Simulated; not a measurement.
Diamond (C, strained to R-3m), r2SCAN, rigid bands: Condition of this run: uniaxial stress along [111] of 33 GPa (compression positive) (the target of the relaxation). band gap 4.31 eV, N_c = 5.91e19 cm⁻³ and N_v = 9.27e18 cm⁻³ at 300 K, direction-averaged conductivity masses of 0.391 mₑ (electrons) and 0.420 mₑ (holes). Take k_BT = 0.02585 eV.

Problem. What thermal injection velocity √(2k_BT/πm) do the direction-averaged masses give for a ballistic channel?

Solution. 8.60e6 cm/s for electrons and 8.30e6 cm/s for holes, a ratio of √(m_h/m_e) = 1.04, for dilute carriers. A real channel depends on its direction: under this stress holes are much lighter along [111] than across it, and electrons somewhat heavier.

Problem. Find the intrinsic carrier density and the intrinsic Fermi level.

Solution. n_i = √(N_c N_v) exp(−E_g/2k_BT) = 2.34e19 × exp(−83.36) = 1.5e-17 cm⁻³. The level lies (k_BT/2) ln(N_v/N_c) = -24 meV from mid-gap (positive towards the conduction band). Each 0.1 eV added to the gap lowers n_i by a factor of 6.9.

Problem. What built-in voltage has an abrupt junction with N_A = 1e16 and N_D = 1e17 cm⁻³, all dopants ionised?

Solution. V_bi = E_g/e − (k_BT/e) ln(N_c N_v/(N_A N_D)) = 4.31 − 0.02585 × 13.21 = 3.97 V. It follows the computed gap one for one.

Rigid, parabolic bands with the computed gap; masses take one relaxation time for all states. Spin-orbit coupling is left out. Geometry: cell and atoms relaxed with PBEsol.
